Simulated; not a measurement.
This input is the reference run, SnS$_{2}$ in the CdI2 type structure (space group P-3m1, No. 164; layered, stacked along the Cartesian z axis), computed with Kohn–Sham DFT with the r2SCAN+rVV10 functional, run with PAW and 500 eV plane waves, no spin-orbit coupling:

Input:
```yaml
crystal:
  lattice:
    - [3.6608724602, 0, 0]
    - [-1.8304362301, 3.1704085505, 0]
    - [0, 0, 5.9641663388]
  atoms:
    - { symbol: Sn, position: [0, 0, 0] }
    - { symbol: S, position: [0.3333333333, 0.6666666667, 0.2455505048] }
    - { symbol: S, position: [0.6666666667, 0.3333333333, 0.7544494952] }
basis: { ecutwfc: 500, ecutrho_ratio: 4, xc_grid: 4, fft_grid_basis: typed }
kpoints: { mp_grid: { grid: [19, 19, 10] } }
hamiltonian:
  xc: r2scan
  dispersion: rvv10
  pseudopotentials: { kind: paw }
scf: { occupations: { method: fermi_dirac, width: 0.0259 }, convergence: { dr2_threshold: 0.0000000003 } }
output: { forces: true, stress: true }
checkpoint: { write: state.ck, write_every: 1000 }
```

Task: Write the input for this change: 0.208 holes added to each cell, a density of 3.0×10^21 cm⁻³, with a uniform compensating background at fixed cell and a 300 K Fermi–Dirac width.

Result: 
Input:
```yaml
crystal:
  lattice:
    - [3.6608724602, 0, 0]
    - [-1.8304362301, 3.1704085505, 0]
    - [0, 0, 5.9641663388]
  atoms:
    - { symbol: Sn, position: [0, 0, 0] }
    - { symbol: S, position: [0.3333333333, 0.6666666667, 0.2455505048] }
    - { symbol: S, position: [0.6666666667, 0.3333333333, 0.7544494952] }
basis: { ecutwfc: 500, ecutrho_ratio: 4, xc_grid: 4, fft_grid_basis: typed }
kpoints: { mp_grid: { grid: [19, 19, 10] } }
hamiltonian:
  xc: r2scan
  dispersion: rvv10
  pseudopotentials: { kind: paw }
total_charge: 0.207669
scf: { occupations: { method: fermi_dirac, width: 0.0259 }, convergence: { dr2_threshold: 0.0000000003 } }
relax: { f_tol: 0.005, max_steps: 30 }
output: { forces: true, stress: true }
checkpoint: { write: state.ck, write_every: 1000 }
```
This is the input that was run.

Charged cell with a jellium background: band edges are those of the host's band count, energies are not comparable with the neutral cell, and many-body gap narrowing is missing. No phonon test of stability was made.
